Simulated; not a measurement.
Adsorption energy and surface dipole of O on the 1x1 (001) surface of tetragonal WSi2 (cut with top plane Si), one in a 2x2 cell, started at the site 'bridge Si-Si (span 3.2 Å)', worked from the runs' numbers; total energies count from the potentials' own zero.

The numbers are results of RPBE, at the PBE geometry (plane waves to 420 eV, PAW), not measurements.

Set-up: 25 atoms, 6.4 Å thick at the start under the adsorbate (thin: gaps and levels are the slab's own); mesh 5x5x1; 0.1 eV smearing; dipole correction on; single point; on the structure that PBE left under its start's symmetry; no spin, no spin-orbit, no U, no dispersion correction. At the end it is bonded to 2 Si. In PBE it is, or lies within 0.03 eV of, the lowest of the starts that converged; the order may differ at this level.

| quantity | value |
|---|---|
| slab with the adsorbate | -93967.774 eV |
| clean slab, same cell and mesh | -93398.249 eV |
| reference, ½ O2(g) | -566.945 eV |
| area of the cell | 41.71 Å² |
| change of the step from the bottom to the top vacuum level | 0.306 eV |

What is the adsorption energy against this reference?

E(slab + adsorbate) − E(slab) − E(reference) = -2.58 eV, so in this state the adsorbate is more stable than in the reference, at a coverage of 2.40 a nm².

What dipole does adsorption add to the slab along the outward normal (Helmholtz relation, ε₀ = 0.005526 e/(V·Å))?

p = −ε₀·A·ΔV = -0.070 e·Å = -0.34 D; its negative end points to the vacuum, which raises the vacuum level.
